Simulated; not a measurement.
# rock-salt ScAs (0 0 1) on zinc-blende GaAs (0 0 1) (film strained to the substrate, faces as cut)

A periodic stack without vacuum, rock-salt ScAs (0 0 1) on zinc-blende GaAs (0 0 1) (film strained to the substrate, faces as cut): substrate slab As6Ga5, film As4Sc4, surface cells [[1, 0], [1, 1]] and [[1, 0], [1, 1]], film strained by +4.8 and +4.8 %, faces As/As and AsSc/AsSc as cut (like faces can put a slab off its formula).

The start was prepared with a machine-learned potential, and the result is one local minimum, with the in-plane cell held and forces under 0.04 eV/Å; the film can end far from its bulk form.

Method: PBE (plane waves to 420 eV, PAW). Scalar-relativistic, without spin–orbit coupling; the runs are not spin-polarised; PBE gaps are too small against experiment. Its k-point mesh 8×8×1, Fermi–Dirac width 0.05 eV.

| Property | Value |
|---|---|
| interface area | 16.5 Å² |
| period | 26.71 Å |
| gaps between the outermost planes at the two interfaces | 1.96 and 2.11 Å |
| As–Sc contacts across the interfaces within 1.22 times the sum of covalent radii | 3, mean 2.84 Å |
| As–As contacts across the interfaces within 1.22 times the sum of covalent radii | 2, mean 2.55 Å |
| estimate of the barrier | withheld, since the Fermi level falls at or inside a band of the host, which a slab this thin can't settle |
| slope of the mean potential energy in the substrate | +2.7 MV/cm × e |

```
CELL_PARAMETERS angstrom
      4.05954     0.00527    -0.16457
      0.00059     4.06184     0.16776
     -1.42468     2.47758    26.91202
ATOMIC_POSITIONS crystal
  As 0.88325 0.51090 0.14600
  As 0.46260 0.10358 0.04051
  As 0.02996 0.32173 0.36135
  As 0.46514 0.91688 0.25371
  As 0.15384 0.12350 0.58072
  As 0.59998 0.72723 0.46930
  Ga 0.93252 0.96283 0.20016
  Ga 0.34458 0.56026 0.09182
  Ga 0.06551 0.77408 0.41534
  Ga 0.49650 0.36914 0.30777
  Ga 0.59790 0.17974 0.52333
  As 0.06603 0.47386 0.75654
  As 0.57998 0.05412 0.65914
  As 0.12488 0.33939 0.96134
  As 0.62166 0.88330 0.85949
  Sc 0.55352 0.97252 0.75888
  Sc 0.08204 0.55895 0.65416
  Sc 0.63809 0.83673 0.95716
  Sc 0.12311 0.38021 0.85642
```
